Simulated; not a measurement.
A calculation on CsCl-type TlI (high-temperature phase) returned lattice constant a 4.406 Å, bulk modulus 13.8 GPa.

### Question
Which level of theory produced these numbers?
A) PBEsol
B) r²SCAN+SOC
C) PBE0
D) B3LYP (VWN-RPA form)

### Answer
D, B3LYP (VWN-RPA form)

The others give: PBE0 4.263 Å, 17.6 GPa; r²SCAN+SOC 4.233 Å, 20.4 GPa; PBEsol 4.136 Å, 23.0 GPa.

Unless a cell is named, each level is at its own relaxed cell (B3LYP (VWN-RPA form) 42.78, PBE0 38.73, PBEsol 35.39, r²SCAN+SOC 37.92 Å³/atom).

Caveats: B3LYP's cell is over a tenth larger in volume than the published one. The other levels give clearly smaller cells for the same structure, so this is B3LYP's own overestimate. The program's density-functional and Hartree–Fock values are scalar-relativistic unless marked +SOC, with PAW data made under PBE.
